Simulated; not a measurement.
**Functionals side by side, with their cost (level): SrTiO3 (P1, 5 atoms in the cell)**

```
CELL_PARAMETERS angstrom
      3.91270     0.00000     0.00000
      0.00000     3.91270     0.00000
      0.00000     0.00000     3.91270
ATOMIC_POSITIONS crystal
  Sr 0.99885 0.00104 0.00034
  Ti 0.50181 0.50005 0.50235
  O  0.49525 0.00215 0.50437
  O  0.99714 0.49009 0.50895
  O  0.50694 0.50666 0.98399
```

Program: an electronic-structure code, default PAW files made with PBE; each row names its functional.

Base settings: basis.ecutwfc = 420 eV; kpoints.mp_grid.grid = 4 4 4; hamiltonian.xc = hse06; hamiltonian.pseudopotentials = {kind: paw} (the program's default PAW files); scf.occupations.method = fixed.

Differences are taken from HSE06, a reference of convenience: it is no measurement, and no ranking of the functionals follows.

Core times come from one kind of shared machine and are given to one figure; runs under 30 s give none.

The starting cell comes from a database of computed structures (which also holds hypothetical and non-ambient phases and stackings), without a prior relaxation at this level. Its atoms were displaced at random from the sites of space group no. 221. The program's pressure includes its estimate of the finite-basis (Pulay) stress.

| level | gap on the mesh less reference (eV) | pressure less reference (GPa) | largest difference in the force on any atom (eV/Å) | core time / reference (rough) |
|---|---|---|---|---|
| PBEsol | -1.510 | -0.39 | 0.125 | – |
| PBE0 | 0.747 | -0.13 | 0.006 | 0.9 |
| HSE06 | 0.000 | 0.00 | 0.000 | 1 |

PBEsol ran in under 30 s, against roughly 100 s for HSE06.

Keys are those of the program.
